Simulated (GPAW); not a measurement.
## Several settings converged on the (111) slab of Yb (cut from a parent of space group no. 225; 2 atoms in the cell)

```
CELL_PARAMETERS angstrom
      3.89432     0.00000     0.00000
      1.94716     3.37258     0.00000
      0.00000     0.00000    17.17969
ATOMIC_POSITIONS crystal
  Yb 0.00000 0.00000 0.40746
  Yb 0.33333 0.33333 0.59254
```

Base method: PBE, GPAW PAW datasets PBE (gpaw-data 1.0.1) (plane waves; GPAW).

Base settings: mode = pw; ecut = 850 eV; xc = PBE; kpts = 5 5 1; mesh shift (steps) = 0 0 0; occupations.name = fermi-dirac; occupations.width = 0.1 eV; nbands = -8; convergence.density = 1e-05 e/electron; symmetry.symmorphic = false.

The count of work is k-points × plane waves × bands × iterations; it is no time. Core times come from one kind of shared machine, to one figure; runs under 30 s give none.

**The vacuum**

The mesh stays at the base's, so the ladder's end is converged at best in this setting alone.

Only quantities that move along the ladder and can be compared are tabulated.

```csv
vacuum between outermost atoms (Å),free energy less the last step's (meV/atom),largest difference of a force vector from the last step's (eV/Å),count of work / last,core time / last (rough)
3.0,-128.31,0.226,0.21,0.2
5.0,16.54,0.214,0.27,0.3
14.0,-0.06,0.001,0.52,0.4
30.0,0.00,0.000,1.0,1
```

Smallest vacuum between outermost atoms (Å) that holds the free energy within 2 meV/atom of the last step, with all finer ones: 14.0, at about 0.4 of the last step's time; the step before is off by 17 meV/atom.

Smallest vacuum between outermost atoms (Å) that holds the forces within 0.01 eV/Å of the last step, with all finer ones: 14.0, at about 0.4 of the last step's time; the step before is off by 0.21 eV/Å.

**The k-point mesh**

Only quantities that move along the ladder and can be compared are tabulated.

| kpts | free energy less the last step's (meV/atom) | largest difference of a force vector from the last step's (eV/Å) | count of work / last | core time / last (rough) |
|---|---|---|---|---|
| 2 2 1 | 41.32 | 0.387 | 0.099 | 0.2 |
| 4 4 1 | 31.38 | 0.120 | 0.24 | 0.3 |
| 5 5 1 | -22.16 | 0.036 | 0.31 | 0.3 |
| 13 13 1 | 0.00 | 0.000 | 1.0 | 1 |

Coarsest kpts that holds the free energy within 5 meV/atom: not settled: the last two steps still differ by 22 meV/atom, over half the tolerance, so the ladder does not show it.

Coarsest kpts that holds the forces within 0.02 eV/Å: not settled: the last two steps still differ by 0.036 eV/Å, over half the tolerance, so the ladder does not show it.

**The plane-wave cutoff**

The mesh stays at the base's, so the ladder's end is converged at best in this setting alone.

Only quantities that move along the ladder and can be compared are tabulated.

| ecut | free energy less the last step's (meV/atom) | largest difference of a force vector from the last step's (eV/Å) | count of work / last | core time / last (rough) |
|---|---|---|---|---|
| 425 eV | 134.64 | 0.009 | 0.13 | 0.1 |
| 595 eV | 40.27 | 0.001 | 0.21 | 0.1 |
| 850 eV | 8.51 | 0.000 | 0.35 | 0.2 |
| 1700 eV | 0.00 | 0.000 | 1.0 | 1 |

Coarsest ecut that holds the forces within 0.005 eV/Å of the last step, with all finer ones: 595 eV, at 0.21 of the last step's count of work and about 0.1 of the last step's time; the step before is off by 0.009 eV/Å.

Coarsest ecut that holds the free energy within 5 meV/atom: not settled: the last two steps still differ by 8.5 meV/atom, over half the tolerance, so the ladder does not show it.

On the base run: the starting cell has typed, rounded lattice constants, without a prior relaxation at this level. The slab is cut from that crystal, and its faces are unrelaxed. Its lattice was rescaled by up to half a per cent. Spin polarisation is off.
